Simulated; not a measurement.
GaSb (Immm, No. 71, 2 atoms in the cell; start mp-684664; a measured phase of this formula has another space group): properties by level of theory

```tsv
level (code)	bulk modulus (GPa)	cohesive energy (eV/atom)
LDA	66.4	3.52
PBEsol	___	3.07
r²SCAN	59.4	2.61
```

Problem. Fill in the missing entries.

Solution. 
- PBEsol, bulk modulus (GPa): 62.4

Caveats: the bulk modulus is −V dP/dV from two relaxed cells at ±2 % in volume (LDA, PBEsol, r²SCAN); the relaxation could not lower the start's symmetry, so the cell can be a saddle point above a distorted one (LDA, PBEsol, r²SCAN). The program's density-functional and Hartree–Fock values are scalar-relativistic unless marked +SOC, with PAW data made under PBE.

Unless a cell is named, each level is at its own relaxed cell (LDA 22.14, PBEsol 22.72, r²SCAN 23.29 Å³/atom).

Free atoms are spin-polarised, in the lowest state found; at levels without +SOC their spin–orbit coupling is left out.

A start named mp-… is a Materials Project structure, which need not be a measured phase.
